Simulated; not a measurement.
## Fault energy along a straight shift: rock-salt TiC, (100) plane

A periodic column of 12 atoms of rock-salt TiC, 13.0 Å high, is shifted on one (100) plane along ½⟨110⟩ by a part s of the full lattice translation (3.06 Å), which needn't be a system on which this crystal slips. Atoms relax along the normal alone. The height of the cell is held, which stores elastic energy in the column and can raise γ by a tenth or more near the midpoint. γ counts from the perfect crystal, is rounded to 10 mJ/m² and is symmetric about s = 0.5. Two Fourier terms, γ = A·sin²(πs) + B·sin²(2πs), make γ/x = (A + 4B) - 4B·x a line in x = sin²(πs), since sin²(2πs) = 4x(1 - x). These are PBE (plane waves to 420 eV, PAW) values and carry that method's errors. All rows share a 14×14×4 k mesh and Fermi-Dirac smearing of 0.1 eV (energies taken to zero smearing), without spin polarisation or spin-orbit coupling. Tilting the cell moves the k points along the normal.

```csv
s,x,γ/x (J/m²),γ (mJ/m²)
0.10,0.095,4.11,390
0.16,0.232,3.79,880
0.22,0.406,3.47,1410
0.28,0.594,3.22,1910
0.34,0.768,3.05,2340
0.50,1.000,?,?
```

Taking a straight line for γ/x over the 5 complete rows: With u = x - 0.42, the rows have u = -0.32500, -0.18800, -0.01400, 0.17400, 0.34800. Means: u -0.0010000, γ/x 3.528. About the means, the sum of products is -0.45753 and the sum of squares of u is 0.29254; the slope is their ratio. Least squares gives γ/x = 3.526 - 1.564·u. Residuals (row less fit): 0.076, -0.030, -0.078, -0.034, 0.068; standard error 0.079 (degrees of freedom: 3). The slope is -4B, so B = 0.39 J/m².

Question: Estimate the missing γ/x (x = 1.000); what did the run itself give?

Answer: u = 0.58000, so γ/x = 3.526 - 1.564 × 0.58000 = 2.619 J/m². The calculation gives 2.96 J/m², 0.341 J/m² above the prediction (29.7 % of the range of γ/x in the table). The row lies outside the fitted rows, so this is an extrapolation.

A run at s = 0.41 isn't shown. The withheld row is the midpoint of the path, where γ/x = γ = A; a path off this straight line can cost less. Only series are tabulated that rise all the way to the midpoint and whose fitted rows scatter about the line by under 15 % of the table's range (standard error). Where residuals curve, a third Fourier term may be missing.

Each row is one calculation, so residuals can be the form's limits or numerical noise.
